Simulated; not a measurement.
Checking a run of the unnamed code on Ge2Pt (Pnnm, 6 atoms in the cell). The aim is a self-consistent single point with DFT, PBEsol, plane waves, default PAW files made with PBE.

Cell that was meant: a = 5.7790 Å, b = 6.1970 Å, c = 2.9140 Å, α = 90.00°, β = 90.00°, γ = 90.00°.

Part of the input:

Unnamed-code input:
```yaml
    - { symbol: Ge, position: [0.33000000, 0.12500000, 0.50000000] }
    - { symbol: Ge, position: [0.67000000, 0.87500000, 0.50000000] }
kpoints:
  mp_grid: { grid: [1, 1, 1] }
hamiltonian:
  xc: pbesol
  pseudopotentials: { kind: paw }
```

Log, with long lists cut:

```
WARN basis.ecutwfc = 420 eV, the default
WARN dft: RAYON_NUM_THREADS=1 ignored (pool sized by the plan → 1); use --threads N
   [... lines left out ...]
PAW frozen core: Ge, regenerated for the run's functional, and the local potential with it
Initial density: superposition of atomic densities (neutral atoms: chi_scale 0, normalization atom), corrected by the library's trained network
Initial wavefunctions: pseudopotential atomic-orbital guess
Eigensolver: davidson
Functional: x = pbesol(κ = 0.804, μ = 0.12345679012345678), c = pbesol(β = 0.046)
SCF iter   1: F=—  HF=-41798.252003 eV  |F-HF|=—  |Δ(HF+E_count)|=         —  Δρ=5.36e-2  dr2=4.42e0  ethr=1.77e-3  ⟨swp⟩=6.0  Hψ=194  notcnv=0
all-band conjugate gradients solve this SCF's bands
preconditioner: auto → Resta (q_TF=auto, 2.672 Å⁻¹)
SCF iter   2: F=—  HF=-41797.202934 eV  |F-HF|=—  |Δ(HF+E_count)|=    1.05e0  S|Δr|=    0.00e0  Δρ=2.71e-2  dr2=1.04e0  ethr=1.77e-3  ⟨swp⟩=2.0  Hψ=84  notcnv=0  defer=3
   [... lines left out ...]
SCF iter   6: F=—  HF=-41796.828922 eV  |F-HF|=—  |Δ(HF+E_count)|=   3.13e-5  S|Δr|=    0.00e0  Δρ=7.33e-5  dr2=5.01e-6  ethr=2.21e-7  ⟨swp⟩=2.0  Hψ=86  notcnv=0  defer=3
SCF iter   7: F=—  HF=-41796.828955 eV  |F-HF|=—  |Δ(HF+E_count)|=   3.28e-5  S|Δr|=    0.00e0  Δρ=8.37e-6  dr2=7.42e-8  ethr=1.09e-10  ⟨swp⟩=11.0  Hψ=259  notcnv=0
SCF iter   8: F=-41796.828955 eV  HF=-41796.828955 eV  |F-HF|=5.82e-10  |Δ(HF+E_count)|=   7.12e-9  S|Δr|=    0.00e0  Δρ=1.25e-6  dr2=1.36e-9  ethr=8.07e-11  ⟨swp⟩=2.0  Hψ=176  notcnv=0
SCF 1 converged in 8 iterations: F = -41796.828955 eV  dr2 = 1.36e-9
Stability not checked (fill_not_monotonic)
Free energy (F): -41796.828955 eV
Internal energy: -41796.828955 eV  (E = F + TS)
E sigma→0 (E₀):  -41796.828955 eV
Fermi energy:    14.904269 eV
--- Forces (eV/Å), atoms counted from 1 ---
  atom   1  Pt     0.00000000     0.00000000     0.00000000
  atom   2  Pt     0.00000000     0.00000000     0.00000000
  atom   3  Ge    -0.75812710     0.16308119     0.00000000
  atom   4  Ge     0.75812710    -0.16308119    -0.00000000
   [... lines left out ...]
  atom   6  Ge    -0.75812710    -0.16308119    -0.00000000
--- Stress (GPa, compression-positive) ---
       19.368974       0.000000       0.000000
        0.000000       8.722829      -0.000000
        0.000000      -0.000000     -76.854068
  P = ⅓ Tr σ = -16.2541 GPa (-162.541 kbar)
  The stress holds the Pulay correction. Without it, at fixed plane waves, as pw.x and ABINIT print it: P = -16.3242 GPa
```

Task: Is anything amiss in this input, and did it matter?

Result: The run is not sound. The fault is a single k-point for a small metallic cell. One k-point cannot sample the Fermi surface of a small cell. To fix it, use a converged k-point mesh. The run converged in 8 iterations without an error; against the sound input the free energy falls by 2.16 eV/atom, the pressure goes from 0.88 to -16.25 GPa and the largest force goes from 0.264 to 0.775 eV/Å.

An input that runs soundly differs in these lines (not the only fix; some lines may just follow from the change or write a value another way):
```diff
-  mp_grid: { grid: [1, 1, 1] }
+  mp_grid: { grid: [5, 5, 10] }
```

With that input, the run converged in 7 iterations: free energy E − TS (on the zero of these files) -41783.8906 eV; Fermi level (on the code's own zero) 14.41 eV; pressure 0.88 GPa; largest force (vector length) 0.264 eV/Å (DFT, PBEsol, plane waves, default PAW files made with PBE).

On the sound input: the starting cell comes from a database of published, mostly measured structures (it also holds non-ambient and calculated ones), without a prior relaxation at this level. Spin polarisation is off. The unnamed code's pressure includes its estimate of the finite-basis (Pulay) stress.
